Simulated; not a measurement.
The parent structure is PbTe in the rock salt structure (space group Fm-3m, No. 225; a = 6.569 Å).

The other end (x = 1) is PbS in the rock salt structure (space group Fm-3m, No. 225): 27.12 Å³/atom, gap 0.50 eV.

The values are results of PBE (PAW; 420 eV plane waves; no spin-orbit coupling), earlier PAW set, not measurements.

Before the change:

* **Band gap**: 0.83 eV

It is then changed as follows: S replaces 25.0 % of the Te, ordered in a cell of 8 atoms (starting symmetry C2/m) and fully relaxed.

Starting cell:

```
Pb4Te3S
1.0
    0.00000    -3.21916    -3.21916
   -3.21916    -3.21916     6.43832
   -6.43832     3.21916    -3.21916
S Te Pb
1 3 4
Direct
  0.00000   0.00000   0.00000
  0.50000   0.00000   0.50000
  0.75000   0.50000   0.25000
  0.25000   0.50000   0.75000
  0.87500   0.75000   0.62500
  0.37500   0.75000   0.12500
  0.62500   0.25000   0.87500
  0.12500   0.25000   0.37500
```

### Question
How does this affect the band gap?

### Answer
The band gap decreases by 0.109 eV, from 0.83 eV to 0.73 eV.

### Question
What happens to the mixing energy?

### Answer
The mixing energy is +22 meV/atom.

### Question
How does this affect the gap character?

### Answer
The gap character (in this cell's own zone, which can be folded) amounts to indirect, M₂ → L₂.

### Question
How does this affect the mean first-shell distances?

### Answer
The mean first-shell distances is Te–Pb 3.267 Å (end compound 3.285 Å), S–Pb 3.069 Å (end compound 3.005 Å).

### Question
Estimate the effect on the deviation of the volume from the linear.

### Answer
The deviation of the volume from the linear (Vegard-type) interpolation comes out as -0.6 %.

Each cell is one ordered arrangement of few atoms, which overstates ordering effects compared with a random alloy. With Pb and Te present, leaving out spin-orbit coupling can change the band edges. Stability against distortions was not tested. Labels are those of the standard path for the cell's own space group.
